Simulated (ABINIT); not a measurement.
ABINIT run on SrC₂ (C2/c, 6 atoms in the cell): self-consistent single point.

Level of theory: LDA (PW92), PAW (JTH v2.0 LDA PAW) (plane waves; ABINIT 10.0.3).

The change in words: lattice scaled by 0.98. Reference geometry:
```
SrC2
1.0
    3.52913    -2.21584     0.00000
    3.52913     2.21584     0.00000
   -2.38547     0.00000     7.41439
Sr C
2 4
Direct
  0.17883   0.82117   0.75000
  0.82117   0.17883   0.25000
  0.42227   0.12839   0.55761
  0.57773   0.87161   0.44239
  0.87161   0.57773   0.94239
  0.12839   0.42227   0.05761
```

Reference input (self-consistent single point, DFT, LDA (PW92), plane waves, PAW (JTH v2.0 LDA PAW)): pseudos = [Sr.LDA_PW-JTH.xml, C.LDA_PW-JTH.xml]; ecut = 21 Ha; pawecutdg = 42 Ha; occopt = 1; ngkpt = 6 6 3; nshiftk = 1; shiftk = 0 0 0; potentials = JTH v2.0 LDA PAW; nband = 20; kptopt = 1; nstep = 80; tolvrs = 1e-10. This run's input differs from it in these lines:

```diff
@@ -3,7 +3,7 @@
 pseudos "Sr.LDA_PW-JTH.xml, C.LDA_PW-JTH.xml"
-acell 4.1670953078 4.1670953078 7.7886899206 Angstrom
+acell 4.0837529033 4.0837529033 7.6329161114 Angstrom
 rprim
-         0.8469040757   -0.5317456973   -0.0000000000
-         0.8469040757    0.5317456973   -0.0000000000
-        -0.3062735870   -0.0000000000    0.9519435329
+         0.8469040811   -0.5317456887    0.0000000000
+         0.8469040811    0.5317456887   -0.0000000000
+        -0.3062736398   -0.0000000000    0.9519435159
 natom 6
@@ -13,8 +13,8 @@
 xcart
-         1.7400275000    1.4233194539    5.5607947500
-         2.9327625000   -1.4233194539    1.8535982500
-         0.6131887991   -0.6511895898    4.1343396807
-         4.0596012009    0.6511895898    3.2800533193
-         2.8668662009   -0.6511895898    6.9872498193
-         1.8059237991    0.6511895898    0.4271431807
+         1.7052262500    1.3948528721    5.4495787500
+         2.8741067500   -1.3948528721    1.8165262500
+         0.6009245798   -0.6381657098    4.0516528090
+         3.9784084202    0.6381657098    3.2144521909
+         2.8095279202   -0.6381657098    6.8475046909
+         1.7698050798    0.6381657098    0.4186003090
       Angstrom
```

The program printed (abridged):

```
--- !BeginCycle
solver: {iscf: 17, nstep: 80, nline: 4, wfoptalg: 10, }
tolerances: {tolvrs: 1.00E-10, }
...

     iter   Etot(hartree)      deltaE(h)  residm     nres2
 ETOT  1  -85.582403179628    -8.558E+01 7.399E-02 6.175E+01
 ETOT  2  -85.366116899446     2.163E-01 1.670E-02 3.969E+00
 ETOT  3  -85.360918579258     5.198E-03 1.531E-03 6.799E-01
 ETOT  4  -85.360067624146     8.510E-04 1.703E-03 1.579E-02
 ETOT  5  -85.360088467569    -2.084E-05 1.793E-03 3.425E-04
   [... 2 lines left out ...]
 ETOT  8  -85.360088655442    -1.621E-09 6.464E-04 4.933E-07
 ETOT  9  -85.360088655338     1.045E-10 1.671E-04 2.691E-08
 ETOT 10  -85.360088655331     6.679E-12 2.907E-04 2.514E-09
 ETOT 11  -85.360088655327     3.809E-12 8.162E-05 6.031E-11
 At SCF step   11       nres2   =  6.03E-11 < tolvrs=  1.00E-10 =>converged.

 Cartesian components of stress tensor (hartree/bohr^3)
  sigma(1 1)=  3.98270666E-05  sigma(3 2)=  0.00000000E+00
  sigma(2 2)= -1.06908124E-04  sigma(3 1)= -1.26705136E-05
  sigma(3 3)= -8.63212616E-05  sigma(2 1)=  0.00000000E+00

 ----iterations are completed or convergence reached----

 reduced coordinates (array xred) for    6 atoms
       0.178829999998      0.821169999976      0.750000000024
       0.821169999976      0.178829999998      0.250000000024
       0.422269999978      0.128390000003      0.557610000015
       0.577729999996      0.871609999971      0.442390000033
       0.871609999971      0.577729999996      0.942390000033
       0.128390000003      0.422269999978      0.057610000015
 cartesian forces (eV/Angstrom) at end:
   [... lines left out ...]
 Fermi (or HOMO) energy (hartree) =   0.07726   Average Vxc (hartree)=  -0.35502
 Fermi (or HOMO) energy (eV) =   2.10248   Average Vxc (eV)=  -9.66057
   [... lines left out ...]
local_psp           : -5.92913733366619E+01
total_energy        : -8.53600902580595E+01
total_energy_eV     : -2.32276618233630E+03
...

-Cartesian components of stress tensor (GPa)         [Pressure=  1.5044E+00 GPa]
- sigma(1 1)=  1.17175256E+00  sigma(3 2)=  0.00000000E+00
- sigma(2 2)= -3.14534507E+00  sigma(3 1)= -3.72779319E-01
- sigma(3 3)= -2.53965877E+00  sigma(2 1)=  0.00000000E+00

 Calculation completed.
```

The run converged in 11 iterations. 

The starting cell comes from a database of computed structures (which also holds hypothetical and non-ambient phases and stackings), without a prior relaxation at this level. For this run, on top of that: lattice scaled by 0.98. Forces in this geometry exceed 1 eV/Å.

These are the values that this program gave, and no reference: the one-centre exchange-correlation terms come from a truncated expansion.

Cost on one core of a shared machine: roughly 50 s.
